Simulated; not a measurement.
Starting structure for the (311) surface of diamond in its 1x1 cell, relaxed from an ideal cut (the real face may reconstruct), outermost plane spacing 0.27 Å in the ideal cut (one of several cuts of this face).

```
CELL_PARAMETERS angstrom
      2.52547     0.00000     0.00000
     -1.26273     4.18801     0.00000
      0.00000     0.00000    27.50000
ATOMIC_POSITIONS crystal
  C  0.72727 0.45455 0.29931
  C  0.90909 0.81818 0.30910
  C  0.45455 0.90909 0.33847
  C  0.63636 0.27273 0.34826
  C  0.18182 0.36364 0.37763
  C  0.36364 0.72727 0.38742
  C  0.90909 0.81818 0.41679
  C  0.09091 0.18182 0.42658
  C  0.63636 0.27273 0.45595
  C  0.81818 0.63636 0.46574
  C  0.36364 0.72727 0.49511
  C  0.54545 0.09091 0.50489
  C  0.09091 0.18182 0.53426
  C  0.27273 0.54545 0.54405
  C  0.81818 0.63636 0.57342
  C  0.00000 0.00000 0.58321
  C  0.54545 0.09091 0.61258
  C  0.72727 0.45455 0.62237
  C  0.27273 0.54545 0.65174
  C  0.45455 0.90909 0.66153
  C  0.00000 0.00000 0.69090
  C  0.18182 0.36364 0.70069
```

Method: PBE (plane waves to 420 eV, PAW).

Set-up: 22 atoms, 11.0 Å thick at the start; mesh 10x6x1; 0.025 eV smearing; dipole correction on; all atoms relaxed; held to the part of the start's symmetry that mesh and held atoms allow; no spin (no spin-polarised run to compare, though such a face may carry moments), no spin-orbit, no U.

Question: Which atoms move most when this structure relaxes, how far, and what energy is gained?

Answer: the energy falls by 2.02 eV. Moves over a fifth of the largest (Å, atoms counted from 1):

| atom | Δx | Δy | Δz |
|---|---|---|---|
| C2 | 0.00 | -0.10 | 0.14 |
| C21 | 0.00 | 0.10 | -0.14 |
| C1 | 0.00 | 0.11 | 0.12 |
| C22 | 0.00 | -0.11 | -0.12 |
| C3 | 0.00 | 0.04 | -0.06 |
| C20 | 0.00 | -0.04 | 0.06 |

Path of the relaxation:

| step | E − E_final (eV) | largest force component (eV/Å) |
|---|---|---|
| 1 | 2.017 | 4.886 |
| 2 | 0.491 | 2.855 |
| 3 | 0.360 | 4.735 |
| 4 | 0.012 | 0.393 |
| 5 | 0.005 | 0.264 |
| 6 | 0.000 | 0.043 |
| 7 | 0.000 | 0.009 |
